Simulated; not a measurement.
**Hypothetical I4_132 P, response to strain**

Consider P (space group I4_132, No. 214; a = 6.0415 Å; a hypothetical phase, not in the database extracts checked; relaxed with 0.1 eV smearing). Axes: x, y, z lie along the cube axes.

Strains are applied to the cell and any free atomic positions relax.

Levels (PAW): PBEsol (420 eV, no SOC); r2SCAN (500 eV, no SOC).

Pressures by level, all at the geometries relaxed with PBEsol:

```
case                              PBEsol    r2SCAN
------------------------------  --------  --------
base                             0.0 GPa  -0.9 GPa
isotropic strain +1.33 %        -1.4 GPa       ___
uniaxial strain ε_xx = −3.10 %   1.4 GPa       ___
uniaxial strain ε_yy = +1.98 %  -0.7 GPa       ___
uniaxial strain ε_zz = −2.64 %   1.2 GPa       ___
tensor shear ε_xz = −0.61 %      0.0 GPa  -0.9 GPa
```

Task: What belongs in the blanks?

Result: 
- isotropic strain +1.33 %, r2SCAN: -2.3 GPa
- uniaxial strain ε_xx = −3.10 %, r2SCAN: 0.6 GPa
- uniaxial strain ε_yy = +1.98 %, r2SCAN: -1.7 GPa
- uniaxial strain ε_zz = −2.64 %, r2SCAN: 0.3 GPa

Single points use the geometry relaxed with PBEsol. Their cutoffs differ, which shifts pressures a little. Whether these cells are dynamically stable was not tested.
